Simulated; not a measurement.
**Response to strain in CdGa2Te4**

The parent structure is CdGa2Te4 (space group I-4, No. 82).

```
CELL_PARAMETERS angstrom
     -3.05243     3.05243     5.89397
      3.05243    -3.05243     5.89397
      3.05243     3.05243    -5.89397
ATOMIC_POSITIONS crystal
  Cd 0.00000 0.00000 0.00000
  Ga 0.75000 0.25000 0.50000
  Ga 0.50000 0.50000 0.00000
  Te 0.38648 0.41911 0.52605
  Te 0.58089 0.10694 0.96737
  Te 0.89306 0.86043 0.47395
  Te 0.13957 0.61352 0.03263
```

Cartesian axes are those of the cell as printed.

Strains are applied to the cell and any free atomic positions relax.

Level of theory: PBEsol, PAW, cutoff 420 eV, scalar-relativistic without spin-orbit coupling.

Notes on the quantities. energy relative to the base: free energy F.

```tsv
variant	largest internal atomic displacement	energy relative to the base	volume per atom
base	–	0 meV/atom	31.38 Å³
uniaxial strain ε_xx = +0.75 %	[?]	+0.3 meV/atom	31.62 Å³
uniaxial strain ε_xx = +1.50 %	[?]	+1.0 meV/atom	31.85 Å³
uniaxial strain ε_xx = +2.25 %	[?]	+2.2 meV/atom	32.09 Å³
```

Q: What belongs in the blanks?

A: 
- uniaxial strain ε_xx = +0.75 %, largest internal atomic displacement: 0.011 Å
- uniaxial strain ε_xx = +1.50 %, largest internal atomic displacement: 0.022 Å
- uniaxial strain ε_xx = +2.25 %, largest internal atomic displacement: 0.033 Å

Whether these cells are dynamically stable was not tested.
